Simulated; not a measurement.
A self-consistent single point of BeTe (F-43m, 2 atoms in the cell) with the unnamed code.

Method: HSE06, default PAW files made with PBE (plane waves; the unnamed code).

```
CELL_PARAMETERS angstrom
      0.00000     2.83146     2.83146
      2.83146     0.00000     2.83146
      2.83146     2.83146     0.00000
ATOMIC_POSITIONS crystal
  Be 0.00000 0.00000 0.00000
  Te 0.75000 0.75000 0.75000
```

Reference input (self-consistent single point, DFT, HSE06, plane waves, default PAW files made with PBE): basis.ecutwfc = 420 eV; kpoints.mp_grid.grid = 5 5 5; hamiltonian.xc = hse06; hamiltonian.pseudopotentials = {kind: paw} (the program's default PAW files); scf.occupations.method = gaussian; scf.occupations.width = 0.02 eV. This run's input differs from it in these lines:

```diff
@@ -21,2 +21,4 @@
     width: 0.02 eV
+  exx:
+    singularity: gygi_baldereschi
 output:
```

Log, with long lists cut:

```
   [... inner SCF lines left out ...]
SCF 1 stopped early in 2 iterations: F = -7073.424494 eV  dr2 = 1.55e-5
Functional: x = pbe(κ = 0.804, μ = 0.2195149727645171) + 0.25 (exact − pbe) at short range (hse, ω = 0.20786987370883472 Å⁻¹), c = pbe(β = 0.06672455060314922); HSE06 as pw.x's `hse` composes it (authors' and Libxc's form: `xc: wpbeh`)
Exchange kernel: α = 0.2500, screened, ω = 0.2079 Å⁻¹, Gygi–Baldereschi correction, v(0) = 1046.9320 eV·Å³, q-mesh 5×5×5, nearest image of the exchange supercell L = 20.02 Å, pair-density grid 15×15×15, without the augmentation charges, whose [...]
SCF 2 stopped early in 5 iterations: F = -7078.165051 eV  dr2 = 2.16e-6
hybrid outer 1: dexx = +2.445e-3 eV, tail = 4.91e-5 eV
Exchange kernel: α = 0.2500, screened, ω = 0.2079 Å⁻¹, Gygi–Baldereschi correction, v(0) = 1046.9320 eV·Å³, q-mesh 5×5×5, nearest image of the exchange supercell L = 20.02 Å, pair-density grid 15×15×15, without the augmentation charges, whose [...]
SCF 3 converged in 4 iterations: F = -7078.165193 eV  dr2 = 6.82e-9
hybrid outer 2: dexx = +7.040e-7 eV, tail = 2.45e-8 eV, Δε = 2.73e-3 eV (about 1.23e-4 eV left of the loop's levels)
hybrid SCF converged: 2 outer / 9 inner (+2 warm-up), last move |dexx| = 7.04e-7 eV, tail = 2.45e-8 eV
Stability not checked (fock_operator)
Free energy (F): -7078.165193 eV
Frozen-core exchange: fock
Internal energy: -7078.165193 eV  (E = F + TS)
E sigma→0 (E₀):  -7078.165193 eV
Fermi energy:    8.146820 eV
--- Forces (eV/Å), atoms counted from 1 ---
  atom   1  Be    -0.00000000    -0.00000000     0.00000000
  atom   2  Te    -0.00000000     0.00000000    -0.00000000
--- Stress (GPa, compression-positive) ---
       -0.907499       0.000000      -0.000000
       -0.000000      -0.907499       0.000000
       -0.000000       0.000000      -0.907499
  P = ⅓ Tr σ = -0.9075 GPa (-9.075 kbar)
  The stress holds the Pulay correction. Without it, at fixed plane waves, as pw.x and ABINIT print it: P = -0.9339 GPa
```

The run converged, with 11 iterations in all over 3 SCF loops. Against the reference run the pressure stays at -0.91 GPa and the gap on the mesh stays at 2.815 eV.

The starting cell comes from a database of computed structures (which also holds hypothetical and non-ambient phases and stackings), without a prior relaxation at this level. Spin-orbit coupling is off. The unnamed code's pressure includes its estimate of the finite-basis (Pulay) stress.

Cost on one core of a shared machine: roughly 40 s.

Keys are those of the unnamed code.
